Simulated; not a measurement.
A thermal frame of free sheet of monolayer 1T PtS2, cell Pt16S32, with vacuum along z, from MD with PBE at 900 K. All values below come from PBE (plane waves, PAW).

```
Item                                              Result
-----------------  -------------------------------------
plane-wave cutoff                                 420 eV
k-points                                          Γ only
Fermi-Dirac width                               0.078 eV
spin               not polarised; no spin-orbit coupling
```

A check of the k-sampling: on the last frame of the same run a denser mesh moved the PBE forces by 0.036 eV/Å rms and the free energy by -13 meV/atom.

```
CELL_PARAMETERS angstrom
     14.30144     0.00000     0.00000
     -7.15072    12.38544     0.00000
      0.00000     0.00000    15.45608
ATOMIC_POSITIONS crystal
  S  0.09149 0.17171 0.57770
  S  0.15720 0.08381 0.39982
  Pt 0.00816 0.00806 0.50010
  S  0.07798 0.42249 0.58785
  S  0.18031 0.34660 0.42793
  Pt 0.00369 0.25477 0.51003
  S  0.08896 0.68246 0.59021
  S  0.17618 0.59439 0.43040
  Pt 0.01420 0.52279 0.50542
  S  0.08300 0.92108 0.57691
  S  0.19395 0.84822 0.40445
  Pt 0.00205 0.76793 0.49944
  S  0.33434 0.16255 0.58805
  S  0.42577 0.08663 0.43540
  Pt 0.25440 0.00487 0.48890
  S  0.34262 0.41210 0.58014
  S  0.42019 0.32658 0.42552
  Pt 0.25575 0.25218 0.50337
  S  0.32755 0.68009 0.60098
  S  0.41911 0.59578 0.43462
  Pt 0.24620 0.49707 0.51776
  S  0.33186 0.92136 0.59615
  S  0.41166 0.83315 0.43549
  Pt 0.24906 0.76550 0.50887
  S  0.59885 0.17883 0.59303
  S  0.67557 0.09005 0.42782
  Pt 0.51167 0.00654 0.51966
  S  0.59605 0.43757 0.58730
  S  0.69071 0.34589 0.42815
  Pt 0.51368 0.25970 0.51212
  S  0.58437 0.66242 0.59649
  S  0.67300 0.58578 0.42751
  Pt 0.50144 0.49648 0.50653
  S  0.58561 0.92228 0.59074
  S  0.66850 0.83828 0.44352
  Pt 0.49397 0.74657 0.51752
  S  0.83720 0.17174 0.60063
  S  0.91035 0.09348 0.42739
  Pt 0.75443 0.00404 0.51545
  S  0.85202 0.43838 0.59075
  S  0.92270 0.35010 0.43330
  Pt 0.74923 0.25886 0.51112
  S  0.84054 0.67765 0.58726
  S  0.94346 0.60018 0.41459
  Pt 0.75850 0.51648 0.51183
  S  0.84640 0.92556 0.57913
  S  0.91740 0.85453 0.41898
  Pt 0.75099 0.74758 0.50444
```

Q: Give the forces on atoms 4, 7, 16, 35, 40, 42 (eV/Å), the Kohn-Sham gap at the supercell's Γ point.

A: 
| atom | Fx Fy Fz |
|---|---|
| S4 | 0.632 -0.167 0.557 |
| S7 | -1.034 0.554 -0.742 |
| S16 | -1.174 -0.055 1.425 |
| S35 | -0.740 -0.649 -1.324 |
| S40 | -0.640 -0.461 -0.311 |
| Pt42 | 4.190 0.609 0.776 |
Kohn-Sham gap at the supercell's Γ point: 0.97 eV
